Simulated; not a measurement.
# A computed series for W2C: response to strain

Consider W₂C (space group P-3m1, No. 164; a = 3.042 Å, c = 4.647 Å). Axes: x lies along a and z along c of the hexagonal cell.

Strains are applied to the cell and any free atomic positions relax; under biaxial strain the out-of-plane vector relaxes too.

The values are results of r2SCAN+rVV10 (PAW; 500 eV plane waves; scalar-relativistic without spin-orbit coupling), not measurements.

Notes on the quantities. pressure: mean of the normal stresses, compression positive; energy relative to the base: free energy F.

```json
[
 {"variant": "base", "pressure": "0.0 GPa", "space group": "P-3m1 (No. 164)", "energy relative to the base": "0 meV/atom", "shortest interatomic distance": "211.7 pm"},
 {"variant": "biaxial strain −1.16 %, plane normal [001], relaxed out of plane", "pressure": "3.2 GPa", "space group": "P-3m1 (No. 164)", "energy relative to the base": "–", "shortest interatomic distance": "211.4 pm"},
 {"variant": "isotropic strain −2.07 %", "pressure": "24.5 GPa", "space group": "P-3m1 (No. 164)", "energy relative to the base": "+54 meV/atom", "shortest interatomic distance": "208.2 pm"},
 {"variant": "isotropic strain −1.60 %", "pressure": "18.3 GPa", "space group": "P-3m1 (No. 164)", "energy relative to the base": "+32 meV/atom", "shortest interatomic distance": "209.0 pm"},
 {"variant": "isotropic strain −0.69 %", "pressure": "7.4 GPa", "space group": "P-3m1 (No. 164)", "energy relative to the base": "+5.8 meV/atom", "shortest interatomic distance": "210.6 pm"},
 {"variant": "isotropic strain +1.04 %", "pressure": "-9.8 GPa", "space group": "P-3m1 (No. 164)", "energy relative to the base": "+12 meV/atom", "shortest interatomic distance": "213.4 pm"},
 {"variant": "isotropic strain +1.82 %", "pressure": "[?]", "space group": "P-3m1 (No. 164)", "energy relative to the base": "[?]", "shortest interatomic distance": "214.7 pm"},
 {"variant": "isotropic strain +2.88 %", "pressure": "-23.8 GPa", "space group": "P-3m1 (No. 164)", "energy relative to the base": "+89 meV/atom", "shortest interatomic distance": "216.3 pm"},
 {"variant": "uniaxial strain ε_xx = −1.81 %", "pressure": "6.2 GPa", "space group": "C2/m (No. 12)", "energy relative to the base": "+7.0 meV/atom", "shortest interatomic distance": "210.5 pm"},
 {"variant": "uniaxial strain ε_zz = +2.73 %", "pressure": "-9.3 GPa", "space group": "P-3m1 (No. 164)", "energy relative to the base": "+15 meV/atom", "shortest interatomic distance": "213.5 pm"}
]
```

**Question.** Complete the table.

**Answer.** 
- isotropic strain +1.82 %, pressure: -16.3 GPa
- isotropic strain +1.82 %, energy relative to the base: +37 meV/atom

Without a gap, meshes like the base's 18×18×10 leave anisotropic stresses uncertain by several tenths of a GPa, and small strain energies with them. Stability against distortions was not tested. All final runs are without spin polarisation.
